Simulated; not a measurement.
The starting structures come from a database of crystals and need not be the phases stable at ambient conditions.

**Evanescent states of Cd(GaSe₂)₂ (I-4, not sure to be the ambient phase, 7 atoms a cell, 26.1 Å³ an atom) along the normal of (110)**

Level of theory: PBEsol (plane waves, PAW).

The gap is the functional's own, uncorrected, and κ follows it; spin-orbit coupling is left out.

Energies count from the valence-band top; κ is the least over a 6×6 mesh across the current.

```csv
E (eV),κ (1/Å),where
0.04,0.034,Γ
0.12,0.058,Γ
0.20,0.072,Γ
0.28,0.082,Γ
0.36,(withheld),Γ
0.44,(withheld),Γ
0.52,(withheld),Γ
0.60,(withheld),Γ
0.68,(withheld),Γ
0.76,(withheld),Γ
0.84,(withheld),Γ
0.92,(withheld),Γ
1.00,(withheld),Γ
1.08,0.081,Γ
1.16,0.071,Γ
1.24,0.057,Γ
1.32,0.032,Γ
```

Complete the blanks.


- 0.36, κ (1/Å): 0.089
- 0.44, κ (1/Å): 0.094
- 0.52, κ (1/Å): 0.098
- 0.60, κ (1/Å): 0.100
- 0.68, κ (1/Å): 0.100
- 0.76, κ (1/Å): 0.100
- 0.84, κ (1/Å): 0.098
- 0.92, κ (1/Å): 0.094
- 1.00, κ (1/Å): 0.089
